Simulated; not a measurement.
Band offset of KTaO3/KNbO3 (001) on SrTiO3 by the potential line-up, from a (001) superlattice of 4 unit cells of KTaO3 and 4 of KNbO3 (both in the cubic perovskite type), in-plane lattice that of SrTiO3; the last plane of KNbO3 is replaced by that of KTaO3, so both interfaces are alike; the cell holds K8O24Ta5Nb3 (KNbO3 held in this type, which need not be the stable form; untilted and non-polar, as the cell's symmetry holds it, where a distortion can lie lower). Offsets are the edge of KNbO3 less that of KTaO3.

Levels used, each named beside its values: PBE (plane waves to 420 eV, PAW); HSE06 (plane waves to 420 eV, PAW). Geometries and values that name no level are of the first. No spin–orbit coupling; the runs are not spin-polarised; PBE gaps are too small against experiment. Its k-point mesh 6×6×1, Fermi–Dirac width 0.01 eV. HSE06 ran on meshes of its own (5×5×5); its edges and gaps are taken over the mesh and over extra points off it, mostly where PBE has its edges.

| quantity (eV) | KTaO3 | KNbO3 |
|---|---|---|
| valence edge over the bulk's mean potential (HSE06) | 2.988 | 3.262 |
| conduction edge over the same (HSE06) | 6.519 | 6.087 |

In the superlattice the mean electrostatic potential energy in KNbO3 lies -0.193 eV against that in KTaO3 (PBE).

Question: Work out the offsets and the type of alignment.

Answer: Valence: 3.262 − (2.988) + (-0.193) = +0.08 eV. Conduction: 6.087 − (6.519) + (-0.193) = -0.63 eV. The junction is type I (straddling).
